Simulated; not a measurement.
The reference is GaSb in the zinc blende structure (space group F-43m, No. 216; a = 6.112 Å).

Modification: Al takes the place of Ga on all its sites; the structure is relaxed again.

Levels (PAW, earlier PAW set): PBEsol (420 eV, spin-orbit coupling left out); HSE06+SOC (420 eV, spin-orbit coupling included).

The geometry is relaxed with PBEsol.

| Property | Result |
|---|---|
| PBEsol lowest conduction level above the VBM at special points | X 1.15 eV; L 1.28 eV; Γ 1.47 eV |
| PBEsol valence-band top at Γ | 0.00, 0.00, 0.00 eV |

**Question.** How does going to HSE06+SOC change the lowest conduction level above the VBM at special points and valence-band top at Γ?

**Answer.** The lowest conduction level above the VBM at special points becomes X 1.56 eV; L 1.74 eV; Γ 2.10 eV (PBEsol: X 1.15 eV; L 1.28 eV; Γ 1.47 eV); the valence-band top at Γ (three highest Kramers pairs, from the VBM) changes from 0.00, 0.00, 0.00 eV to 0.00, 0.00, -0.72 eV. The threefold valence maximum splits by Δso ≈ 0.72 eV.

Single points use the geometry relaxed with PBEsol. HSE06 was sampled on its mesh, a few special points and the semilocal edge points, so its gap is an upper bound. Differences between runs with and without spin-orbit coupling are approximate. With Sb present, leaving out spin-orbit coupling can change the band edges. The levels and masses belong to the bands next to the band gap. No phonon test of stability was made. The runs without spin-orbit coupling are not spin-polarised.
